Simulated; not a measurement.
```yaml
crystal:
  lattice:
    - [4.38835, 0.00000, 0.00000]
    - [-2.19417, 3.80042, 0.00000]
    - [0.00000, 0.00000, 64.70723]
  atoms:
    - { symbol: Ga, position: [0.00000, 0.00000, 0.00008] }
    - { symbol: Sb, position: [0.00000, 0.00000, 0.04185] }
    - { symbol: Ga, position: [0.66667, 0.33333, 0.05579] }
    - { symbol: Sb, position: [0.66667, 0.33333, 0.09731] }
    - { symbol: Ga, position: [0.33333, 0.66667, 0.11120] }
    - { symbol: Sb, position: [0.33333, 0.66667, 0.15276] }
    - { symbol: Ga, position: [0.00000, 0.00000, 0.16666] }
    - { symbol: Sb, position: [0.00000, 0.00000, 0.20822] }
    - { symbol: Ga, position: [0.66667, 0.33333, 0.22212] }
    - { symbol: Sb, position: [0.66667, 0.33333, 0.26365] }
    - { symbol: Ga, position: [0.33333, 0.66667, 0.27761] }
    - { symbol: Sb, position: [0.33333, 0.66667, 0.31941] }
    - { symbol: Ga, position: [0.66667, 0.33333, 0.33341] }
    - { symbol: Sb, position: [0.66667, 0.33333, 0.37518] }
    - { symbol: Ga, position: [0.33333, 0.66667, 0.38912] }
    - { symbol: Sb, position: [0.33333, 0.66667, 0.43064] }
    - { symbol: Ga, position: [0.00000, 0.00000, 0.44453] }
    - { symbol: Sb, position: [0.00000, 0.00000, 0.48609] }
    - { symbol: Ga, position: [0.66667, 0.33333, 0.49999] }
    - { symbol: Sb, position: [0.66667, 0.33333, 0.54156] }
    - { symbol: Ga, position: [0.33333, 0.66667, 0.55545] }
    - { symbol: Sb, position: [0.33333, 0.66667, 0.59699] }
    - { symbol: Ga, position: [0.00000, 0.00000, 0.61094] }
    - { symbol: Sb, position: [0.00000, 0.00000, 0.65274] }
    - { symbol: Ga, position: [0.33333, 0.66667, 0.66675] }
    - { symbol: Sb, position: [0.33333, 0.66667, 0.70852] }
    - { symbol: Ga, position: [0.00000, 0.00000, 0.72246] }
    - { symbol: Sb, position: [0.00000, 0.00000, 0.76398] }
    - { symbol: Ga, position: [0.66667, 0.33333, 0.77787] }
    - { symbol: Sb, position: [0.66667, 0.33333, 0.81943] }
    - { symbol: Ga, position: [0.33333, 0.66667, 0.83333] }
    - { symbol: Sb, position: [0.33333, 0.66667, 0.87489] }
    - { symbol: Ga, position: [0.00000, 0.00000, 0.88878] }
    - { symbol: Sb, position: [0.00000, 0.00000, 0.93032] }
    - { symbol: Ga, position: [0.66667, 0.33333, 0.94428] }
    - { symbol: Sb, position: [0.66667, 0.33333, 0.98607] }
```

Calculation: PBE (plane waves to 420 eV, PAW). Scalar-relativistic, without spin–orbit coupling; with elements this heavy it can move edges by tenths of an eV. Its k-point mesh 12×12×1, Fermi–Dirac width 0.01 eV.

### Question
Which polytype is this, and how does it compare with the cubic form?

### Answer
GaSb 18R (hcccch), stacking ACBACBCBACBABACBAC, hexagonality 33 %, space group R3m (a stacking that need not occur in nature); +4.3 meV/atom against 3C, layer spacing over a = 0.8192 (ideal 0.8165).
